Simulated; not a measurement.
Base system: HfO₂ in the fluorite structure (space group Fm-3m, No. 225).

```cif
data_HfO2
_chemical_formula_sum 'Hf1 O2'
_space_group_name_H-M_alt 'P 1'
_space_group_IT_number 1
_cell_length_a 3.57687
_cell_length_b 3.57687
_cell_length_c 3.57687
_cell_angle_alpha 60.000
_cell_angle_beta 60.000
_cell_angle_gamma 60.000
loop_
_space_group_symop_operation_xyz
  'x, y, z'
loop_
_atom_site_label
_atom_site_type_symbol
_atom_site_fract_x
_atom_site_fract_y
_atom_site_fract_z
_atom_site_occupancy
Hf1 Hf 0.00000 0.00000 0.00000 1
O1 O 0.25000 0.25000 0.25000 1
O2 O 0.75000 0.75000 0.75000 1
```

Method: r2SCAN/PAW, without spin-orbit coupling.

Base values:

| Quantity | Value |
|---|---|
| Band gap | 4.30 eV |
| Volume per atom | 10.79 Å³ |

Perturbation: hydrostatic tension (pressure −1 GPa).

Task: Predict the new band gap.

Result: The band gap decreases by 0.01 eV, from 4.30 eV to 4.29 eV.

Task: Estimate the effect on the volume per atom.

Result: The volume per atom grows by 0.04 Å³ to 10.83 Å³.

Spin-orbit coupling, missing from the scalar runs, can matter with Hf. Load acts through the strain it causes; cell and atoms are relaxed under it. No phonon test of stability was made. This is not the structure that HfO2 has at room temperature and ambient pressure.
